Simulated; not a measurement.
**What biaxial strain −0.23 %, plane normal [111], relaxed out of plane does to PbTe**

Start from PbTe in the rock salt structure (space group Fm-3m, No. 225; a = 6.5697 Å). Axes: x, y, z lie along the cube axes.

It is then changed as follows: compressive biaxial strain of 0.23 % in the plane normal to [111], as in epitaxy on a mismatched substrate; the out-of-plane cell vector and the atoms relax.

All numbers come from plane-wave PAW DFT at the PBE level (unnamed code 420 eV), spin-orbit coupling left out. Γ-centred 9×9×9 mesh, Fermi–Dirac width 0.05 eV.

| quantity | base | changed | shift |
|---|---|---|---|
| volume per atom | 35.44 Å³ | 35.35 Å³ | -0.09 Å³ |
| energy relative to the base (free energy F) | 0 meV/atom | +0.1 meV/atom | +0.1 meV/atom |
| pressure (mean of the normal stresses, compression positive) | -0.01 GPa | 0.09 GPa | +0.10 GPa |
| band gap | 0.83 eV | 0.80 eV | -0.03 eV |
| gap character | – | indirect, T → L | – |
| smallest direct gap | 0.83 eV | 0.82 eV | -0.01 eV |
| hole mass | 0.49 mₑ along k, 0.092 mₑ across (at L) | 0.48 mₑ along k, 0.090 mₑ across (at L) | – |
| valley order (the lowest conduction-band minima on the path, energy above the VBM, named in the base's zone) | L along ⟨111⟩ 0.83 eV; a point along ⟨110⟩, about 0.5 Å⁻¹ from Γ 1.36 eV; a point along ⟨100⟩, about 0.3 Å⁻¹ from Γ 1.81 eV | L along [1-1-1] 0.80 eV; L along [111] 0.83 eV; a point along [1-10], about 0.5 Å⁻¹ from Γ 1.33 eV; a point along [010], about 0.3 Å⁻¹ from Γ 1.79 eV | – |
| out-of-plane strain | – | +0.21 % | – |
| mean in-plane stress (compression positive) | – | +0.1 GPa | – |

Final structure (turned so that z lies along the plane normal):

```
PbTe
1.0
    4.63477     0.00000     0.00000
    2.31739     4.01383     0.00000
    2.31739    -1.33794     3.80095
Te Pb
1 1
Direct
  0.00000   0.00000   0.00000
  0.00000   0.50000   0.50000
```

With Pb and Te present, leaving out spin-orbit coupling can change the band edges. Masses are band curvatures over ±0.01 Å⁻¹ around the edge. Along k means along the line from Γ to the band edge. No phonon test of stability was made. Labels are those of the standard path for the cell's own space group.
